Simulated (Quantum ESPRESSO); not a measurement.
Quantum ESPRESSO run on GeSe (Pnma, 8 atoms in the cell): self-consistent single point

Level of theory: PBEsol, PSlibrary PAW (PBE) pseudopotentials (plane waves; Quantum ESPRESSO 7.5).

Input:

```fortran
&CONTROL
  calculation = 'scf'
  outdir = './out'
  pseudo_dir = './'
  tprnfor = .true.
  tstress = .true.
/
&SYSTEM
  ibrav = 0
  nat = 8
  ntyp = 2
  ecutwfc = 30
  ecutrho = 180
  occupations = 'fixed'
  nbnd = 22
  input_dft = 'pbesol'
/
&ELECTRONS
  conv_thr = 1.0d-10
  mixing_beta = 0.3
/
ATOMIC_SPECIES
Ge    72.6300  Ge.pbe-n-kjpaw_psl.1.0.0.UPF
Se    78.9710  Se.pbe-n-kjpaw_psl.1.0.0.UPF
CELL_PARAMETERS {angstrom}
  11.178363000     0.000000000     0.000000000
   0.000000000     3.761058000     0.000000000
   0.000000000     0.000000000     4.632176000
ATOMIC_POSITIONS {crystal}
Ge    0.129100000    0.250000000    0.119000000
Ge    0.870900000    0.750000000    0.881000000
Ge    0.370900000    0.750000000    0.619000000
Ge    0.629100000    0.250000000    0.381000000
Se    0.849280000    0.250000000    0.515470000
Se    0.150720000    0.750000000    0.484530000
Se    0.650720000    0.750000000    0.015470000
Se    0.349280000    0.250000000    0.984530000
K_POINTS {automatic}
2 4 3  0 0 0
```

The program printed (abridged):

```
     file Se.pbe-n-kjpaw_psl.1.0.0.UPF: wavefunction(s)  4S renormalized

     Message from routine setup:
     using ibrav=0 with symmetry is DISCOURAGED, use correct ibrav instead
     G-vector sticks info
     --------------------
     sticks:   dense  smooth     PW     G-vecs:    dense   smooth      PW
     Sum        2161    1437    429                53609    29207    4789

     bravais-lattice index     =            0
     lattice parameter (alat)  =      21.1240  a.u.
     unit-cell volume          =    1314.2255 (a.u.)^3
     number of atoms/cell      =            8
     number of atomic types    =            2
     number of electrons       =        40.00
     number of Kohn-Sham states=           22
     kinetic-energy cutoff     =      30.0000  Ry
     charge density cutoff     =     180.0000  Ry
     scf convergence threshold =      1.0E-10
     mixing beta               =       0.3000
     number of iterations used =            8  plain     mixing
     Exchange-correlation= PBESOL
                           (   1   4  10   8   0   0   0)

     crystal axes: (cart. coord. in units of alat)
               a(1) = (   1.000000   0.000000   0.000000 )
               a(2) = (   0.000000   0.336459   0.000000 )
               a(3) = (   0.000000   0.000000   0.414388 )

     reciprocal axes: (cart. coord. in units 2 pi/alat)
               b(1) = (  1.000000  0.000000  0.000000 )
               b(2) = (  0.000000  2.972133  0.000000 )
               b(3) = (  0.000000  0.000000  2.413199 )

     ./Ge.pbe-n-kjpaw_psl.1.0.0.UPF
     Pseudo is Projector augmented-wave + core cor, Zval =  4.0
     Shape of augmentation charge: PSQ
     Using radial grid of 1207 points,  4 beta functions with:
     Q(r) pseudized with 0 coefficients

     ./Se.pbe-n-kjpaw_psl.1.0.0.UPF
     Pseudo is Projector augmented-wave + core cor, Zval =  6.0
     Shape of augmentation charge: PSQ
     Using radial grid of 1211 points,  4 beta functions with:
     Q(r) pseudized with 0 coefficients

     atomic species   valence    mass     pseudopotential
     Ge                4.00    72.63000     Ge( 1.00)
     Se                6.00    78.97100     Se( 1.00)

      8 Sym. Ops., with inversion, found ( 6 have fractional translation)

   Cartesian axes

     site n.     atom                  positions (alat units)
         1        Ge     tau(   1) = (   0.1291000   0.0841147   0.0493121  )
         2        Ge     tau(   2) = (   0.8709000   0.2523441   0.3650756  )
         3        Ge     tau(   3) = (   0.3709000   0.2523441   0.2565060  )
         4        Ge     tau(   4) = (   0.6291000   0.0841147   0.1578817  )
         5        Se     tau(   5) = (   0.8492800   0.0841147   0.2136044  )
         6        Se     tau(   6) = (   0.1507200   0.2523441   0.2007833  )
         7        Se     tau(   7) = (   0.6507200   0.2523441   0.0064106  )
         8        Se     tau(   8) = (   0.3492800   0.0841147   0.4079771  )

     number of k points=    12
                       cart. coord. in units 2pi/alat
        k(    1) = (   0.0000000   0.0000000   0.0000000), wk =   0.0833333
        k(    2) = (   0.0000000   0.0000000   0.8043997), wk =   0.1666667
        k(    3) = (   0.0000000   0.7430331   0.0000000), wk =   0.1666667
   [... 9 lines left out ...]

     Dense  grid:    53609 G-vectors     FFT dimensions: (  96,  32,  40)

     Smooth grid:    29207 G-vectors     FFT dimensions: (  80,  30,  32)

     Initial potential from superposition of free atoms

     starting charge      39.9967, renormalised to      40.0000

     Self-consistent Calculation

     iteration #  1     ecut=    30.00 Ry     beta= 0.30
     Davidson diagonalization with overlap
     ethr =  1.00E-02,  avg # of iterations =  2.0

     Threshold (ethr) on eigenvalues was too large:
     Diagonalizing with lowered threshold

     Davidson diagonalization with overlap
     ethr =  2.83E-04,  avg # of iterations =  2.0

     total energy              =   -1388.51685446 Ry
     estimated scf accuracy    <       0.10666946 Ry

     iteration #  2     ecut=    30.00 Ry     beta= 0.30
     Davidson diagonalization with overlap
     ethr =  2.67E-04,  avg # of iterations =  2.0

     total energy              =   -1388.52095747 Ry
     estimated scf accuracy    <       0.02426053 Ry

     iteration #  3     ecut=    30.00 Ry     beta= 0.30
     Davidson diagonalization with overlap
     ethr =  6.07E-05,  avg # of iterations =  2.5

     total energy              =   -1388.52216725 Ry
     estimated scf accuracy    <       0.00571786 Ry

   [... 8 blocks of this kind left out ...]

     iteration # 12     ecut=    30.00 Ry     beta= 0.30
     Davidson diagonalization with overlap
     ethr =  6.99E-12,  avg # of iterations =  2.9

     total energy              =   -1388.52260830 Ry
     estimated scf accuracy    <          1.1E-09 Ry

     iteration # 13     ecut=    30.00 Ry     beta= 0.30
     Davidson diagonalization with overlap
     ethr =  2.79E-12,  avg # of iterations =  2.0

     End of self-consistent calculation

          k = 0.0000 0.0000 0.0000 (  3647 PWs)   bands (ev):

    -9.2139  -8.9641  -7.8327  -7.4424  -2.8989  -2.4835  -0.5072  -0.1710
     0.0407   1.3407   1.4445   1.7946   2.2087   2.4963   3.3738   3.5076
     3.9455   4.3430   4.4710   5.3942   6.1334   7.5566

          k = 0.0000 0.0000 0.8044 (  3643 PWs)   bands (ev):

    -8.7980  -8.5656  -8.0424  -7.7728  -3.3932  -2.6086  -2.3702  -1.5971
     0.8329   2.2673   2.6795   2.9272   2.9741   3.1681   3.4324   3.5515
     3.7009   4.6940   4.8137   5.2013   6.4849   6.8810

   [... 10 blocks of this kind left out ...]

     highest occupied, lowest unoccupied level (ev):     5.3942    6.1334

!    total energy              =   -1388.52260830 Ry
     estimated scf accuracy    <          6.2E-11 Ry

     The total energy is the sum of the following terms:
     one-electron contribution =      18.49723296 Ry
     hartree contribution      =      11.05503698 Ry
     xc contribution           =     -51.41287693 Ry
     ewald contribution        =    -102.79583597 Ry
     one-center paw contrib.   =   -1263.86616534 Ry

     convergence has been achieved in  13 iterations

     Forces acting on atoms (cartesian axes, Ry/au):

     atom    1 type  1   force =    -0.01202801    0.00000000   -0.00824534
     atom    2 type  1   force =     0.01202801   -0.00000000    0.00824534
     atom    3 type  1   force =     0.01202801   -0.00000000   -0.00824534
     atom    4 type  1   force =    -0.01202801    0.00000000    0.00824534
     atom    5 type  2   force =     0.01014381    0.00000000   -0.00841497
     atom    6 type  2   force =    -0.01014381    0.00000000    0.00841497
     atom    7 type  2   force =    -0.01014381    0.00000000   -0.00841497
     atom    8 type  2   force =     0.01014381    0.00000000    0.00841497

     Total force =     0.039312     Total SCF correction =     0.000005

          total   stress  (Ry/bohr**3)                   (kbar)     P=        0.93
   0.00000095   0.00000000   0.00000000            0.14        0.00        0.00
   0.00000000   0.00006947   0.00000000            0.00       10.22        0.00
   0.00000000   0.00000000  -0.00005153            0.00        0.00       -7.58

   JOB DONE.
```

The run converged in 13 iterations.

The starting cell comes from a database of computed structures (which also holds hypothetical and non-ambient phases and stackings), without a prior relaxation at this level. Its lattice was rescaled by a random factor within 2.5 % of one.
